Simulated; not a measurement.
**How the lattice constant a of CsCl-type IrAl (model structure) moves with the method**

No measured value is used here.

```json
[
 {"level (code)": "LDA", "value (Å)": "?"},
 {"level (code)": "PBE", "value (Å)": "3.016"},
 {"level (code)": "PBEsol", "value (Å)": "2.990"},
 {"level (code)": "PBE-D3(BJ)", "value (Å)": "2.986"},
 {"level (code)": "PBE-D4", "value (Å)": "2.985"},
 {"level (code)": "rVV10", "value (Å)": "3.034"},
 {"level (code)": "r²SCAN", "value (Å)": "?"}
]
```

Q: Some entries are withheld; supply them.

A: 
- LDA, value (Å): 2.970
- r²SCAN, value (Å): 2.993

Density-functional levels without +SOC have no spin–orbit coupling. The program's density-functional and Hartree–Fock values are scalar-relativistic unless marked +SOC, with PAW data made under PBE.

A model structure was made by putting elements into a prototype or built by hand; it is no filed structure, need not be a known phase, and can be a saddle point held by its symmetry.
